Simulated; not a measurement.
CO on the 1x1 (10-10) surface of wurtzite ZnO (cut with top plane O + Zn), one in a 2x1 cell, energies for each (34.7 Å²). Energies are against CO(g), without zero-point or thermal terms; each row is named by its start (#2, #3: further inequivalent places of a kind).

Calculation: PBE with D3(BJ) dispersion (plane waves to 420 eV, PAW).

Set-up: 34 atoms, 9.4 Å thick at the start under the adsorbate (thin: gaps and levels are the slab's own); mesh 3x4x1; 0.01 eV smearing; dipole correction on; 16 atoms held, the rest relaxed; each run with such symmetry as its start has; no spin, no spin-orbit, no U.

A negative adsorption energy means that the adsorbate is more stable on the surface than in its reference. Heights count from the host atoms within 0.3 Å of the top one.

```tsv
starting site	E_ads (eV)	height (Å)	nearest host atom (Å)	bonded to	change of the vacuum step (eV)	lateral drift (Å)
top O	-0.51	1.68	Zn 2.18	Zn	(withheld)	2.1
top Zn	-0.51	(withheld)	Zn 2.19	Zn	-0.83	1.4
top Zn #2	-0.26	2.15	O 3.12	none within bonding distance	-0.16	0.9
over O at depth 0.9 Å	-0.26	2.15	Zn 3.14	none within bonding distance	(withheld)	1.0
hollow O-O-Zn-Zn-Zn	-0.28	2.09	Zn 2.96	none within bonding distance	-0.25	0.2
```

Task: Some entries are withheld; supply them.

Result: 
- top O, change of the vacuum step (eV): -0.82
- top Zn, height (Å): 1.69
- over O at depth 0.9 Å, change of the vacuum step (eV): -0.17
